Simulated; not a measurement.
(AlAs)16/(InAs)2 zinc blende (110) superlattice on InP

A (110) superlattice of 16 layers of AlAs and 2 of InAs (both in the zinc blende type), in-plane lattice that of InP; the cell holds Al16As18In2.

The numbers are results of PBE (plane waves to 420 eV, PAW), not measurements. Scalar-relativistic, without spin–orbit coupling; PBE gaps are too small against experiment. Its k-point mesh 7×5×1, Fermi–Dirac width 0.01 eV.

| Quantity | Result |
|---|---|
| period | 36.21 Å |
| in-plane lattice vector | 4.215 Å |
| strain of bulk AlAs held on this lattice, in plane and along the normal | +4.05 and +3.97 %, then -1.87 % |
| strain of bulk InAs held on this lattice, in plane and along the normal | -3.66 and -3.74 %, then +2.90 % |
| PBE gap of the superlattice over the mesh and listed points off it | 0.77 eV |

```yaml
crystal:
  lattice:
    - [4.21475, 0.00000, 0.00000]
    - [0.00000, 5.95575, 0.00000]
    - [0.00000, 0.00000, 36.21072]
  atoms:
    - { symbol: Al, position: [0.00000, 0.00598, 0.99960] }
    - { symbol: As, position: [0.50000, 0.24029, 0.00033] }
    - { symbol: Al, position: [0.50000, 0.50192, 0.05405] }
    - { symbol: As, position: [0.00000, 0.74315, 0.05360] }
    - { symbol: Al, position: [0.00000, 0.00074, 0.10846] }
    - { symbol: As, position: [0.50000, 0.24390, 0.10870] }
    - { symbol: Al, position: [0.50000, 0.50062, 0.16349] }
    - { symbol: As, position: [0.00000, 0.74411, 0.16335] }
    - { symbol: Al, position: [0.00000, 0.00077, 0.21822] }
    - { symbol: As, position: [0.50000, 0.24420, 0.21833] }
    - { symbol: Al, position: [0.50000, 0.50087, 0.27315] }
    - { symbol: As, position: [0.00000, 0.74435, 0.27310] }
    - { symbol: Al, position: [0.00000, 0.00094, 0.32796] }
    - { symbol: As, position: [0.50000, 0.24443, 0.32800] }
    - { symbol: Al, position: [0.50000, 0.50098, 0.38285] }
    - { symbol: As, position: [0.00000, 0.74448, 0.38282] }
    - { symbol: Al, position: [0.00000, 0.00098, 0.43768] }
    - { symbol: As, position: [0.50000, 0.24448, 0.43771] }
    - { symbol: Al, position: [0.50000, 0.50094, 0.49257] }
    - { symbol: As, position: [0.00000, 0.74443, 0.49253] }
    - { symbol: Al, position: [0.00000, 0.00087, 0.54738] }
    - { symbol: As, position: [0.50000, 0.24435, 0.54743] }
    - { symbol: Al, position: [0.50000, 0.50077, 0.60231] }
    - { symbol: As, position: [0.00000, 0.74420, 0.60220] }
    - { symbol: Al, position: [0.00000, 0.00062, 0.65704] }
    - { symbol: As, position: [0.50000, 0.24411, 0.65718] }
    - { symbol: Al, position: [0.50000, 0.50074, 0.71207] }
    - { symbol: As, position: [0.00000, 0.74390, 0.71183] }
    - { symbol: Al, position: [0.00000, 0.00192, 0.76648] }
    - { symbol: As, position: [0.50000, 0.24315, 0.76693] }
    - { symbol: Al, position: [0.50000, 0.50598, 0.82093] }
    - { symbol: As, position: [0.00000, 0.74029, 0.82021] }
    - { symbol: In, position: [0.00000, 0.00952, 0.87940] }
    - { symbol: As, position: [0.50000, 0.27875, 0.87812] }
    - { symbol: In, position: [0.50000, 0.50952, 0.94113] }
    - { symbol: As, position: [0.00000, 0.77875, 0.94241] }
```
